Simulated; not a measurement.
Base system: GaAs in the zinc blende structure (space group F-43m, No. 216).

```
CELL_PARAMETERS angstrom
      0.00000     2.87279     2.87279
      2.87279     0.00000     2.87279
      2.87279     2.87279     0.00000
ATOMIC_POSITIONS crystal
  Ga 0.00000 0.00000 0.00000
  As 0.25000 0.25000 0.25000
```

Computed with PBE (PAW, spin-orbit coupling left out).

Base values:

```
Item                            Result
-----------------------------  -------
Band gap                       0.16 eV
Width of the top valence band  3.12 eV
```

The change: cell and atoms relaxed at a pressure of 2.1 GPa.

### Question
What does the calculation give for the band gap and width of the top valence band after the change?

### Answer
The band gap increases by 0.24 eV, from 0.16 eV to 0.40 eV; the width of the top valence band increases by 0.14 eV to 3.26 eV.

Load acts through the strain it causes; cell and atoms are relaxed under it. No phonon test of stability was made. GaAs turns to a denser phase only at pressures well above this one. The small gaps here come from PBE, which strongly underestimates the gap of GaAs.
